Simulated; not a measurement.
A periodic cell of AlN (wurtzite) whose third vector is tilted, so that it holds one planar fault; atoms relaxed along the normal.

```xyz
24
Lattice="3.1302 0.0000 0.0000 0.0000 5.0183 0.0000 0.7825 0.0000 16.2648" Properties=species:S:1:pos:R:3 pbc="T T T"
Al     1.5651     0.0048     2.4218
N      1.5651     0.5994     0.7171
Al     1.5651     2.5140     0.6931
N      1.5651     3.1086     2.4288
Al     0.0000     0.0048    15.5717
N      0.0000     0.5994     3.3064
Al     0.0000     2.5140     3.3027
N      0.0000     3.1086    15.5476
Al     1.5651     0.0048     7.7022
N      1.5651     0.5994     5.9310
Al     1.5651     2.5140     5.9325
N      1.5651     3.1086     7.7053
Al     0.0000     0.0048     5.0703
N      0.0000     0.5994     8.5595
Al     0.0000     2.5140     8.5625
N      0.0000     3.1086     5.0708
Al     1.5651     0.0048    12.9621
N      1.5651     0.5994    11.1940
Al     1.5651     2.5140    11.1945
N      1.5651     3.1086    12.9584
Al     0.0000     0.0048    10.3323
N      0.0000     0.5994    13.8360
Al     0.0000     2.5140    13.8429
N      0.0000     3.1086    10.3337
```

k-points: Γ-centred 8×5×2 mesh; occupations: Fermi-Dirac, 0.050 eV; spin polarisation not allowed. Spin-orbit coupling is left out.

Task: By how much is the crystal slipped, and what fault energy does PBE give against the unslipped cell?

Result: On the prismatic {10-10} plane the upper crystal moved by 3/12 of 1/3<11-20>, a shift of (0.78, 0.00) Å; the fault energy is 3240 mJ/m² at the held height of the stack.
